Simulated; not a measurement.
Start from SiS2 (space group Ibam, No. 72; made of chains).

```
CELL_PARAMETERS angstrom
     -3.19356     5.56298     2.79607
      3.19356    -5.56298     2.79607
      3.19356     5.56298    -2.79607
ATOMIC_POSITIONS crystal
  S  0.89640 0.81906 0.71546
  S  0.39640 0.68094 0.07735
  S  0.60360 0.31906 0.92265
  S  0.10360 0.18094 0.28454
  Si 0.75000 0.75000 0.00000
  Si 0.25000 0.25000 0.00000
```

Cartesian axes are those of the cell as printed.

Level of theory: PBE, PAW, 420 eV (no spin-orbit coupling), earlier PAW set.

Perturbation: uniaxial stress, 2 GPa compression along z, with the cell and atoms free to relax against it.

Q: Estimate the effect on the energy relative to the base.

A: The energy grows by 4.3 meV/atom.

Q: Predict the new mean lateral Poisson ratio.

A: The mean lateral Poisson ratio comes out as 0.16.

Load acts through the strain it causes; cell and atoms are relaxed under it. Stability under load was not tested beyond the relaxation. No dispersion term is included, though the crystal is made of layers, chains or molecules, so its spacings can come out too wide.
